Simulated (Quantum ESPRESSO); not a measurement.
A user runs Quantum ESPRESSO on K₂MoCl₆ (Fm-3m, 9 atoms in the cell) and asks whether the run is sound. The aim is a self-consistent single point with DFT, PBEsol, plane waves, PseudoDojo standard norm-conserving (PBESOL) pseudopotentials.

Cell that was meant: a = 6.9824 Å, b = 6.9824 Å, c = 6.9824 Å, α = 60.00°, β = 60.00°, γ = 60.00°.

Part of the input:

```fortran
   4.937312000     4.937312000     0.000000000
ATOMIC_POSITIONS {crystal}
Mo    0.000000000    0.000000000    0.000000000
Cl    0.770000000    0.230000000    0.230000000
Cl    0.230000000    0.770000000    0.230000000
Cl    0.230000000    0.770000000    0.770000000
Cl    0.770000000    0.230000000    0.770000000
Cl    0.230000000    0.230000000    0.770000000
Cl    0.770000000    0.770000000    0.230000000
K     0.250000000    0.250000000    0.250000000
K     0.750000000    0.750000000    0.750000000
K_POINTS {automatic}
```

Output (repeated stretches shortened):

```
     Message from routine setup:
     using ibrav=0 with symmetry is DISCOURAGED, use correct ibrav instead
     G-vector sticks info
   [... lines left out ...]
        k(    5) = (  -0.1767767  -0.5303301   0.5303301), wk =   0.7500000
        k(    6) = (   0.0000000  -0.3535534   0.3535534), wk =   0.3750000
        k(    7) = (  -0.7071068   0.0000000   0.0000000), wk =   0.0937500
        k(    8) = (  -0.7071068   0.3535534   0.0000000), wk =   0.1875000

     Dense  grid:   157117 G-vectors     FFT dimensions: (  75,  75,  75)

     Initial potential from superposition of free atoms

     starting charge      73.9607, renormalised to      74.0000
     Self-consistent Calculation

     iteration #  1     ecut=    80.00 Ry     beta= 0.70

---- Real-time Memory Report at c_bands before calling an iterative solver
           278 MiB given to the printing process from OS
           247 MiB allocation reported by mallinfo(arena+hblkhd)
------------------

     Threshold (ethr) on eigenvalues was too large:
     Diagonalizing with lowered threshold

---- Real-time Memory Report at c_bands before calling an iterative solver
           329 MiB given to the printing process from OS
   [... lines left out ...]

---- Real-time Memory Report at c_bands before calling an iterative solver
           371 MiB given to the printing process from OS
           350 MiB allocation reported by mallinfo(arena+hblkhd)
------------------

     total energy              =    -457.70686013 Ry
     estimated scf accuracy    <          1.6E-09 Ry

     iteration # 10     ecut=    80.00 Ry     beta= 0.70

---- Real-time Memory Report at c_bands before calling an iterative solver
           377 MiB given to the printing process from OS
           355 MiB allocation reported by mallinfo(arena+hblkhd)
------------------
     End of self-consistent calculation

     the Fermi energy is     4.8696 ev

!    total energy              =    -457.70686013 Ry
     estimated scf accuracy    <          7.6E-11 Ry
     smearing contrib. (-TS)   =      -0.00451021 Ry
     internal energy E=F+TS    =    -457.70234992 Ry

     convergence has been achieved in  10 iterations

     Forces acting on atoms (cartesian axes, Ry/au):

     atom    1 type  1   force =     0.00000000    0.00000000    0.00000000
     atom    2 type  2   force =     0.06304081    0.00000000    0.00000000
     atom    3 type  2   force =     0.00000000    0.06304081   -0.00000000
     atom    4 type  2   force =    -0.06304081    0.00000000    0.00000000
   [... lines left out ...]

     Total force =     0.154418     Total SCF correction =     0.000019

          total   stress  (Ry/bohr**3)                   (kbar)     P=       37.19
   0.00025280   0.00000000   0.00000000           37.19        0.00        0.00
   0.00000000   0.00025280   0.00000000            0.00       37.19        0.00
   0.00000000   0.00000000   0.00025280            0.00        0.00       37.19

   JOB DONE.
```

### Question
Can these results be used? Check the input.

### Answer
The run is not sound. The fault is the precision of the positions: they are typed to 2 decimals, which rounds the Cl coordinate from 0.235 to 0.23. The symmetry (Fm-3m) and the k-points stay the same, so nothing warns of it, but the Mo–Cl bonds become too short, which changes the energy, forces and stress. To fix it, type the positions with all their digits. The run converged in 10 iterations without an error; against the sound input the free energy goes up by 37.2 meV/atom, the pressure goes from 1.07 to 3.72 GPa and the largest force goes from 0.673 to 1.621 eV/Å.

An input that runs soundly differs in these lines (not the only fix; some lines may just follow from the change or write a value another way):
```diff
-Cl    0.770000000    0.230000000    0.230000000
-Cl    0.230000000    0.770000000    0.230000000
-Cl    0.230000000    0.770000000    0.770000000
-Cl    0.770000000    0.230000000    0.770000000
-Cl    0.230000000    0.230000000    0.770000000
-Cl    0.770000000    0.770000000    0.230000000
+Cl    0.765000000    0.235000000    0.235000000
+Cl    0.235000000    0.765000000    0.235000000
+Cl    0.235000000    0.765000000    0.765000000
+Cl    0.765000000    0.235000000    0.765000000
+Cl    0.235000000    0.235000000    0.765000000
+Cl    0.765000000    0.765000000    0.235000000
```

With that input, the run converged in 12 iterations: free energy E − TS -6227.7543 eV; Fermi level (on the code's own zero) 4.73 eV; pressure 1.07 GPa; largest force (vector length) 0.673 eV/Å (DFT, PBEsol, plane waves, PseudoDojo standard norm-conserving (PBESOL) pseudopotentials).

On the sound input: the starting cell comes from a database of published, mostly measured structures (it also holds non-ambient and calculated ones), without a prior relaxation at this level. Its lattice was rescaled by a random factor within 2.5 % of one. Spin polarisation is off, though Mo(IV) (4d²) is expected to carry a magnetic moment, so both runs may sit above the magnetic ground state.
